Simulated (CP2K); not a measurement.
## A short convergence ladder for Sr (Fm-3m, 1 atom in the cell)

```xyz
1
Lattice="4.2863 0.0000 0.0000 2.1432 3.7121 0.0000 2.1432 1.2374 3.4998" Properties=species:S:1:pos:R:3 pbc="T T T"
Sr     0.0000     0.0000     0.0000
```

Base method: CP2K with PBE, GPW, DZVP-MOLOPT-SR-GTH basis, GTH-PBE potentials (GTH_POTENTIALS).

Base settings: CUTOFF = 500 Ry; REL_CUTOFF = 40 Ry; SMEAR/METHOD = FERMI_DIRAC; ELECTRONIC_TEMPERATURE = 1160.45 K; KPOINTS/SCHEME = MONKHORST-PACK 4 4 4; GAMMA_CENTERED = T; XC_FUNCTIONAL = PBE; Sr/BASIS_SET = DZVP-MOLOPT-SR-GTH; Sr/POTENTIAL = GTH-PBE-q10; METHOD = GPW.

Core times come from one kind of shared machine, to one figure; runs under 30 s give none.

**The size of a vacancy's supercell**

On Sr (Fm-3m, 4 atoms in the cell), and larger cells.

Steps: 2 x 2 x 1 supercell, one Sr atom taken out, nothing relaxed; 2 x 2 x 2 supercell, one Sr atom taken out, nothing relaxed; then 3 x 2 x 2 and 3 x 3 x 2. The k-mesh is 2 x 2 x 4 for 4 atoms and 2 x 2 x 2 for all larger cells, so the 12- and 18-atom cells are sampled more densely along their tripled axes, and the steps to them mix the effects of size and mesh.

Only quantities that move along the ladder and can be compared are tabulated.

```csv
atoms,unrelaxed vacancy energy (eV),core time / last (rough)
4,1.028,0.2
8,1.114,0.5
12,1.098,0.7
18,1.067,1
```

Smallest size that holds the unrelaxed vacancy energy within 0.02 eV: not settled: the last two steps still differ by 0.031 eV, over half the tolerance, so the ladder does not show it.

On the base run: the starting cell has typed, rounded lattice constants, without a prior relaxation at this level. Its lattice was rescaled by up to half a per cent. Values carry the incompleteness of an atom-centred basis. Without a gap this mesh is coarse (it stands for a supercell whose shortest vector is 17 Å).

Left out of this page: 1 run of the series outside the window shown, repeating another row's setting, or not comparable; 1 run of the series stopped by limits of time or memory.
